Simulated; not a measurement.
Fluorite LaH2 was calculated with PBEsol (plane waves, PAW).

Numerical settings: plane-wave cutoff 520 eV, 18×18×18 k mesh, Fermi–Dirac smearing 0.05 eV, scalar-relativistic PAW data made under PBE.

Cell (relaxed at this level):

```
CELL_PARAMETERS angstrom
      0.00000     2.79756     2.79756
      2.79756     0.00000     2.79756
      2.79756     2.79756     0.00000
ATOMIC_POSITIONS crystal
  H  0.25000 0.25000 0.25000
  H  0.75000 0.75000 0.75000
  La 0.00000 0.00000 0.00000
```

Task: Predict the bulk modulus B0.

Result: 
- bulk modulus B0: 66.7 GPa

The run finds no gap.

Note: the bulk modulus is −V dP/dV from two relaxed cells at ±2 % in volume; the relaxation could not lower the start's symmetry, so the cell can be a saddle point above a distorted one.

Spin–orbit coupling is not included; it can open a gap where bands touch, and shift volumes and moduli.

The computed numbers hold no vibrational or temperature effects.

Computing time: about 50 core-seconds (a rough figure).
